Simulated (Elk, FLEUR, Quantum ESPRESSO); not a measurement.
# Code comparison for ErN (Fm-3m, 2 atoms in the cell)

Self-consistent single point.

```
CELL_PARAMETERS angstrom
      0.00000     2.40880     2.40880
      2.40880     0.00000     2.40880
      2.40880     2.40880     0.00000
ATOMIC_POSITIONS crystal
  Er 0.00000 0.00000 0.00000
  N  0.50000 0.50000 0.50000
```
Moments meant for the start (each program seeds them in its own way; μB, in the order of the atoms Er N): 3.0 0.0.

All programs got the same cell, k-point mesh and kind of occupations (in FLEUR's words: jspins = 2; fermiSmearingEnergy = 0.00367493 Htr; mesh (inpgen div1-3) = 6 6 6); potentials, basis and cutoffs are each program's usual ones.

```tsv
code	model	size of the net moment (μB/atom)	cutoff
FLEUR	PBEsol, all-electron FLAPW (FLEUR), scalar-relativistic valence	1.48	Kmax 4.5 1/bohr
Quantum ESPRESSO	PBEsol, SSSP 1.1.2 efficiency (PBE) pseudopotentials	1.48	50 Ry
Elk	PBEsol, all-electron FP-LAPW, Elk's shipped species files, APW+lo basis with extra local orbitals	1.48	rgkmax 8
```

The spread over the programs that give each value: size of the net moment within 0.00 μB/atom.

The starting cell comes from a database of computed structures (which also holds hypothetical and non-ambient phases and stackings), without a prior relaxation at this level. On FLEUR's run: Spin-orbit coupling is off. With one magnetic atom in the cell only a parallel order is possible. With U or open f shells several self-consistent states can exist. The f electrons are in the valence without U or exact exchange, which can misplace them near the Fermi level. Spin-orbit terms, which matter for f shells, are left out. Values depend on the basis (sphere radii, cutoffs, local orbitals), which need not be converged.

Q: The programs agree on the net moment. What can still not be compared between them?

A: The zero of total energies and Fermi levels follows the potentials and each program's conventions, so they are not compared here. FLEUR and Elk treat all electrons, but the usual bases taken here (sphere radii, linearisation, local orbitals, empty states) were not tested for convergence, so the values are no reference for the others. Site moments depend on each program's spheres or projections; the total moment of the cell does not.

Left out of this page: unnamed code (unsound by tests on forces, stress, charge or solver warnings).
